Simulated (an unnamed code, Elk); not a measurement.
An unnamed-code input for a self-consistent single point of YbCuBi (P6_3mc, 6 atoms in the cell) (DFT, PBEsol, plane waves, PAW files made with PBE):

Unnamed-code input:
```yaml
# YbCuBi
crystal:
  lattice:
    - [4.63586000, 0.00000000, 0.00000000]
    - [-2.31793000, 4.01477300, 0.00000000]
    - [0.00000000, 0.00000000, 7.60281000]
  atoms:
    - { symbol: Yb, position: [0.00000000, 0.00000000, 0.48747000] }
    - { symbol: Yb, position: [0.00000000, 0.00000000, 0.98747000] }
    - { symbol: Cu, position: [0.33333300, 0.66666700, 0.31931000] }
    - { symbol: Cu, position: [0.66666700, 0.33333300, 0.81931000] }
    - { symbol: Bi, position: [0.66666700, 0.33333300, 0.21842000] }
    - { symbol: Bi, position: [0.33333300, 0.66666700, 0.71842000] }
kpoints:
  mp_grid:
    grid: [6, 6, 3]
hamiltonian:
  xc: pbesol
  pseudopotentials:
    paw: { folder: ./paw }
    kind: paw
scf:
  occupations:
    method: gaussian
    width: 0.136
output:
  forces: true
  eigenvalues: true
  stress: true
```

### Question
Translate this input to Elk.

### Answer
This is the input that was run; spellings and numerical settings could be chosen otherwise. It covers the self-consistent ground state only: the forces and stress that the unnamed-code input asks for are not requested here.

```
tasks
  0

xctype
  22

rgkmax
  8.0

gmaxvr
  14.0

nxoapwlo
  1

stype
  0

swidth
  0.00499791

avec
    8.7605062667   -0.0000001194    0.0000000000
   -4.3802530299    7.5868210366    0.0000000000
    0.0000000000    0.0000000000   14.3672286776

sppath
  './'

atoms
  3   : nspecies
  'Yb.in'   : spfname
  2   : natoms; atposl, bfcmt below
  0.0000000000  0.0000000000  0.4874700000    0.0 0.0 0.0
  0.0000000000  0.0000000000  0.9874700000    0.0 0.0 0.0
  'Cu.in'   : spfname
  2   : natoms; atposl, bfcmt below
  0.3333333333  0.6666666667  0.3193100000    0.0 0.0 0.0
  0.6666666667  0.3333333333  0.8193100000    0.0 0.0 0.0
  'Bi.in'   : spfname
  2   : natoms; atposl, bfcmt below
  0.6666666667  0.3333333333  0.2184200000    0.0 0.0 0.0
  0.3333333333  0.6666666667  0.7184200000    0.0 0.0 0.0

ngridk
  6 6 3
```

Basis settings and potentials, where a program has them, do not carry over. This input uses DFT, PBEsol, all-electron FP-LAPW, Elk's shipped species files, LAPW+lo basis.

The starting cell comes from a database of computed structures (which also holds hypothetical and non-ambient phases and stackings), without a prior relaxation at this level.
